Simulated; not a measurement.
# A computed series for K2NiF4: pressure series

Consider K2NiF4 (space group I4/mmm, No. 139; a = 3.981 Å, c = 12.944 Å; ferromagnetic).

Cell and atoms are relaxed at each pressure.

Method: DFT with r2SCAN+rVV10, PAW potentials and a 500 eV plane-wave cutoff, no spin-orbit coupling.

| variant | gap character | volume per atom | band gap |
|---|---|---|---|
| base | indirect, X → M | 14.65 Å³ | 2.51 eV |
| pressure 0.3 GPa | indirect, X → M | 14.58 Å³ | 2.50 eV |
| pressure 0.7 GPa | indirect, P → M | 14.49 Å³ | 2.48 eV |
| pressure 1.5 GPa | indirect, X → M | 14.31 Å³ | 2.45 eV |
| pressure 3 GPa | indirect, P → M | 14.02 Å³ | 2.40 eV |
| pressure 5 GPa | indirect, P → Γ | 13.68 Å³ | 2.33 eV |
| pressure 7.5 GPa | indirect, X → M | 13.31 Å³ | 2.25 eV |
| pressure 10 GPa | indirect, X → M | 12.99 Å³ | 2.18 eV |

Load acts through the strain it causes; cell and atoms are relaxed under it. Stability against distortions was not tested. Competing high-pressure phases were not computed. No Hubbard U is applied and the magnetic state is the run's own (K2NiF4 ferromagnetic); other magnetic orders, which need larger cells, were not tried and can change the gap. Where the two band edges lie in opposite spin channels, the gap is a spin-flip gap.
